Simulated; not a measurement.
We look at the surface energy of the W(110) slab, the mean of its two faces. Reaction: 8 W (bcc) → cell A.

Cell A: a slab of W (bcc, Im-3m) cut along (110), 8 atoms, rhombic cell of 2.76 Å (7.2 Å²), symmetry Cmme, 15.6 Å thick under 16 Å of vacuum, in-plane vectors held at the crystal's; planes from bottom to top: W × 8; all atoms within 0.5 Å of the crystal's sites, so no reconstruction; spin state with PBE: run without spin, k-point mesh 18×18×1.
```yaml
crystal:
  lattice:
    - [2.75717, 0.00000, 0.00000]
    - [0.91906, 2.59948, 0.00000]
    - [0.00000, 0.00000, 31.71660]
  atoms:
    - { symbol: W, position: [0.75000, 0.75000, 0.25381] }
    - { symbol: W, position: [0.25000, 0.25000, 0.32225] }
    - { symbol: W, position: [0.75000, 0.75000, 0.39355] }
    - { symbol: W, position: [0.25000, 0.25000, 0.46445] }
    - { symbol: W, position: [0.75000, 0.75000, 0.53555] }
    - { symbol: W, position: [0.25000, 0.25000, 0.60645] }
    - { symbol: W, position: [0.75000, 0.75000, 0.67775] }
    - { symbol: W, position: [0.25000, 0.25000, 0.74619] }
```

Reference: W (bcc, Im-3m), 1 atom in the cell, a perfect crystal on lattice vectors that match the other cells'; spin state with PBE: run without spin, k-point mesh 18×18×20 on the run's own vectors.

All numbers come from an electronic-structure code, plane waves with PAW, the program's default PAW set, cutoff 420 eV, 500 eV for r2SCAN. The structures are at rest with PBE, within the held lattices; other levels are single points on them. Neutral cells; Fermi-Dirac smearing of at most 0.10 eV in the solids, energies taken to zero width. The lattices are those relaxed with PBE, so at other levels the solids can be strained, which adds to the spread. A dispersion term (D3(BJ), or D4 for r2SCAN) was computed beside these levels and is taken off wherever the name lacks it. Nuclei at rest; no vibrational terms. Cells are local rest points, mostly with their start's symmetry. The runs are scalar-relativistic, without spin-orbit coupling. Values are for these cell sizes.

**Question.** Predict the value from PBE.

**Answer.** 3.26 J/m², for 8 W (bcc) → cell A.

**Question.** What do the other levels give, and how wide is the spread?

**Answer.** 
```
Level       value (J/m²)  less PBE
----------  ------------  --------
PBE+D3(BJ)          4.13      0.87
r2SCAN+D4           3.82      0.56
```

The levels span 0.87 J/m², from PBE (3.26) to PBE+D3(BJ) (4.13).
